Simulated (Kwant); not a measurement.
Device: In0.53Ga0.47As/InP stack with 1 barrier. One parabolic valley. Leads of mass 0.041 mₑ with the band edge at 0; grid 0.1 nm; bias 0 V, dropping linearly over the stack.

| layer | thickness (nm) | band offset (eV) | mass (mₑ) |
|---|---|---|---|
| 1 | 1.9 | 0.25 | 0.08 |

Constants are typed, rounded textbook-type inputs, not results; the design itself was drawn at random and stands for no fabricated device.

Kwant, one-band effective-mass tight-binding model in one dimension, coherent, no space charge.

Sweep values stay those of the base run.

The height of the first barrier was swept, all else fixed.

```csv
height of the first barrier (eV),transmission at E = 0.2804 eV,mean transmission over the sweep,transmission at E = 0.3750 eV,transmission at E = 0.1858 eV
0.15,0.70,0.62,0.73,0.66
0.2,0.62,0.52,0.66,0.57
0.25,0.54,0.43,0.59,0.47
0.3,0.46,0.36,0.52,0.39
```

From the first row to the last the transmission at E = 0.2804 eV goes from 0.70 to 0.46. From the first row to the last the mean transmission over the sweep goes from 0.62 to 0.36.
